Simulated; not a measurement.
**InSb: uniaxial strain ε_yy = +1.34 %**

The reference is InSb in a hypothetical rock salt structure (space group Fm-3m, No. 225; a = 6.088 Å), which is metallic here; at ambient conditions InSb is a semiconductor with the zinc blende structure. Axes: x, y, z lie along the cube axes.

It is then changed as follows: the cell is stretched by 1.34 % along y with no lateral relaxation, atoms relaxed at fixed cell.

Method: Kohn–Sham DFT with the r2SCAN functional, run with PAW and 500 eV plane waves, scalar-relativistic without spin-orbit coupling. k-mesh 13×13×13 (Γ-centred); smearing 0.05 eV (Fermi–Dirac).

```json
[
 {"quantity": "space group", "base": "Fm-3m (No. 225)", "changed": "I4/mmm (No. 139)", "shift": "–"},
 {"quantity": "shortest interatomic distance", "base": "3.044 Å", "changed": "3.044 Å", "shift": "0.000 Å"},
 {"quantity": "energy relative to the base (free energy F)", "base": "0 meV/atom", "changed": "+1.8 meV/atom", "shift": "+1.8 meV/atom"},
 {"quantity": "pressure", "base": "0.0 GPa", "changed": "-0.7 GPa", "shift": "-0.7 GPa"},
 {"quantity": "band gap", "base": "zero", "changed": "zero", "shift": "–"},
 {"quantity": "stress (xx, yy, zz, yz, xz, xy; compression positive) (rough)", "base": "–", "changed": "(-0.3, -1.5, -0.3, 0.0, 0.0, 0.0) GPa", "shift": "–"}
]
```

Final structure:

```
CELL_PARAMETERS angstrom
      0.00000     3.08467     3.04388
      3.04388     0.00000     3.04388
      3.04388     3.08467     0.00000
ATOMIC_POSITIONS crystal
  Sb 0.00000 0.00000 0.00000
  In 0.50000 0.50000 0.50000
```

Values marked rough: for a metal this mesh leaves anisotropic stresses uncertain by several tenths of a GPa. No symmetry-breaking start was tried, so stability is untested.
